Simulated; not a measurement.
Start of a relaxation of SrZrO3/KNbO3 cubic perovskite (001) superlattice K3Nb4Sr5Zr4O24 on KNbO3, with like interfaces (SrZrO3 and KNbO3 held in this type, which need not be the stable form; untilted and non-polar, as the cell's symmetry holds it, where a distortion can lie lower):

```yaml
crystal:
  lattice:
    - [4.02643, 0.00000, 0.00000]
    - [0.00000, 4.02643, 0.00000]
    - [0.00000, 0.00000, 33.04598]
  atoms:
    - { symbol: Sr, position: [0.00000, 0.00000, 0.00000] }
    - { symbol: O, position: [0.50000, 0.50000, 0.00000] }
    - { symbol: Zr, position: [0.50000, 0.50000, 0.06373] }
    - { symbol: O, position: [0.50000, 0.00000, 0.06373] }
    - { symbol: O, position: [0.00000, 0.50000, 0.06373] }
    - { symbol: Sr, position: [0.00000, 0.00000, 0.12746] }
    - { symbol: O, position: [0.50000, 0.50000, 0.12746] }
    - { symbol: Zr, position: [0.50000, 0.50000, 0.19118] }
    - { symbol: O, position: [0.50000, 0.00000, 0.19118] }
    - { symbol: O, position: [0.00000, 0.50000, 0.19118] }
    - { symbol: Sr, position: [0.00000, 0.00000, 0.25491] }
    - { symbol: O, position: [0.50000, 0.50000, 0.25491] }
    - { symbol: Zr, position: [0.50000, 0.50000, 0.31864] }
    - { symbol: O, position: [0.50000, 0.00000, 0.31864] }
    - { symbol: O, position: [0.00000, 0.50000, 0.31864] }
    - { symbol: Sr, position: [0.00000, 0.00000, 0.38237] }
    - { symbol: O, position: [0.50000, 0.50000, 0.38237] }
    - { symbol: Zr, position: [0.50000, 0.50000, 0.44609] }
    - { symbol: O, position: [0.50000, 0.00000, 0.44609] }
    - { symbol: O, position: [0.00000, 0.50000, 0.44609] }
    - { symbol: Sr, position: [0.00000, 0.00000, 0.50982] }
    - { symbol: O, position: [0.50000, 0.50000, 0.50982] }
    - { symbol: Nb, position: [0.50000, 0.50000, 0.57215] }
    - { symbol: O, position: [0.50000, 0.00000, 0.57215] }
    - { symbol: O, position: [0.00000, 0.50000, 0.57215] }
    - { symbol: K, position: [0.00000, 0.00000, 0.63307] }
    - { symbol: O, position: [0.50000, 0.50000, 0.63307] }
    - { symbol: Nb, position: [0.50000, 0.50000, 0.69399] }
    - { symbol: O, position: [0.50000, 0.00000, 0.69399] }
    - { symbol: O, position: [0.00000, 0.50000, 0.69399] }
    - { symbol: K, position: [0.00000, 0.00000, 0.75491] }
    - { symbol: O, position: [0.50000, 0.50000, 0.75491] }
    - { symbol: Nb, position: [0.50000, 0.50000, 0.81583] }
    - { symbol: O, position: [0.50000, 0.00000, 0.81583] }
    - { symbol: O, position: [0.00000, 0.50000, 0.81583] }
    - { symbol: K, position: [0.00000, 0.00000, 0.87675] }
    - { symbol: O, position: [0.50000, 0.50000, 0.87675] }
    - { symbol: Nb, position: [0.50000, 0.50000, 0.93768] }
    - { symbol: O, position: [0.50000, 0.00000, 0.93768] }
    - { symbol: O, position: [0.00000, 0.50000, 0.93768] }
```

Level of theory: PBE (plane waves to 420 eV, PAW). Spin–orbit coupling is left out; the runs are not spin-polarised. Its k-point mesh 9×9×1, Fermi–Dirac width 0.05 eV.

Held fixed: cell quantities a, b, angles; free forces relaxed under 0.02 eV/Å.

Problem. What does it relax into, and how much energy is released?

Solution. The energy falls by 0.518 eV, and the end has space group P4/mmm, which the start had and the run cannot lower.

```yaml
crystal:
  lattice:
    - [4.02643, 0.00000, 0.00000]
    - [0.00000, 4.02643, 0.00000]
    - [0.00000, 0.00000, 33.20101]
  atoms:
    - { symbol: Sr, position: [0.00000, 0.00000, 0.99868] }
    - { symbol: O, position: [0.50000, 0.50000, 0.99890] }
    - { symbol: Zr, position: [0.50000, 0.50000, 0.06318] }
    - { symbol: O, position: [0.50000, 0.00000, 0.06318] }
    - { symbol: O, position: [0.00000, 0.50000, 0.06318] }
    - { symbol: Sr, position: [0.00000, 0.00000, 0.12679] }
    - { symbol: O, position: [0.50000, 0.50000, 0.12694] }
    - { symbol: Zr, position: [0.50000, 0.50000, 0.19095] }
    - { symbol: O, position: [0.50000, 0.00000, 0.19094] }
    - { symbol: O, position: [0.00000, 0.50000, 0.19094] }
    - { symbol: Sr, position: [0.00000, 0.00000, 0.25491] }
    - { symbol: O, position: [0.50000, 0.50000, 0.25491] }
    - { symbol: Zr, position: [0.50000, 0.50000, 0.31887] }
    - { symbol: O, position: [0.50000, 0.00000, 0.31888] }
    - { symbol: O, position: [0.00000, 0.50000, 0.31888] }
    - { symbol: Sr, position: [0.00000, 0.00000, 0.38303] }
    - { symbol: O, position: [0.50000, 0.50000, 0.38288] }
    - { symbol: Zr, position: [0.50000, 0.50000, 0.44664] }
    - { symbol: O, position: [0.50000, 0.00000, 0.44665] }
    - { symbol: O, position: [0.00000, 0.50000, 0.44665] }
    - { symbol: Sr, position: [0.00000, 0.00000, 0.51114] }
    - { symbol: O, position: [0.50000, 0.50000, 0.51092] }
    - { symbol: Nb, position: [0.50000, 0.50000, 0.57302] }
    - { symbol: O, position: [0.50000, 0.00000, 0.56826] }
    - { symbol: O, position: [0.00000, 0.50000, 0.56826] }
    - { symbol: K, position: [0.00000, 0.00000, 0.63432] }
    - { symbol: O, position: [0.50000, 0.50000, 0.63093] }
    - { symbol: Nb, position: [0.50000, 0.50000, 0.69499] }
    - { symbol: O, position: [0.50000, 0.00000, 0.69351] }
    - { symbol: O, position: [0.00000, 0.50000, 0.69351] }
    - { symbol: K, position: [0.00000, 0.00000, 0.75491] }
    - { symbol: O, position: [0.50000, 0.50000, 0.75491] }
    - { symbol: Nb, position: [0.50000, 0.50000, 0.81483] }
    - { symbol: O, position: [0.50000, 0.00000, 0.81631] }
    - { symbol: O, position: [0.00000, 0.50000, 0.81631] }
    - { symbol: K, position: [0.00000, 0.00000, 0.87550] }
    - { symbol: O, position: [0.50000, 0.50000, 0.87889] }
    - { symbol: Nb, position: [0.50000, 0.50000, 0.93680] }
    - { symbol: O, position: [0.50000, 0.00000, 0.94156] }
    - { symbol: O, position: [0.00000, 0.50000, 0.94156] }
```
